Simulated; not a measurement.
Consider a 16-atom cell of (Mg,Ti)O started in the rock salt structure, site fractions Mg 0.125, Ti 0.875, short-range order -0.14 in the first shell of the mixed sites (0 is random, a negative value favours unlike neighbours), space group Fm-3m at the end, an ordered arrangement that its symmetry holds. Its start:

```
CELL_PARAMETERS angstrom
      0.00000     4.28846     4.28846
      4.28846     0.00000     4.28846
      4.28846     4.28846     0.00000
ATOMIC_POSITIONS crystal
  Ti 0.00000 0.00000 0.00000
  Ti 0.00000 0.00000 0.50000
  Ti 0.00000 0.50000 0.00000
  Ti 0.00000 0.50000 0.50000
  Mg 0.50000 0.00000 0.00000
  Ti 0.50000 0.00000 0.50000
  Ti 0.50000 0.50000 0.00000
  Ti 0.50000 0.50000 0.50000
  O  0.26101 0.23899 0.23899
  O  0.26101 0.23899 0.76101
  O  0.26101 0.76101 0.23899
  O  0.25000 0.75000 0.75000
  O  0.75000 0.25000 0.25000
  O  0.73899 0.23899 0.76101
  O  0.73899 0.76101 0.23899
  O  0.73899 0.76101 0.76101
```

The mixing enthalpy is taken against the end members in the rock salt type (which need not be the stable form of TiO), relaxed in the same cell and mesh, with TiO held in the symmetric form, which may not be a minimum.

Method: PBE (plane waves to 420 eV, PAW). Scalar-relativistic, without spin–orbit coupling; the runs are not spin-polarised. Its k-point mesh 5×5×5, Fermi–Dirac width 0.05 eV.

```tsv
end member	weight	volume per atom (Å³)
MgO	0.125	9.62
TiO	0.875	9.80
```

Predict the alloy's volume, bond lengths and mixing enthalpy.


| Quantity | Result |
|---|---|
| volume per atom | 9.77 Å³ |
| O–Ti bonds | 2.155 Å on average, from 2.138 to 2.246 (42) |
| Mg–O bonds | 2.029 Å on average, from 2.029 to 2.029 (6) |
| mixing enthalpy per site of the mixed sublattice | 38 meV |
| departure of the mean lattice parameter from Vegard's line | under 0.15 %, inside the noise of the relaxations |
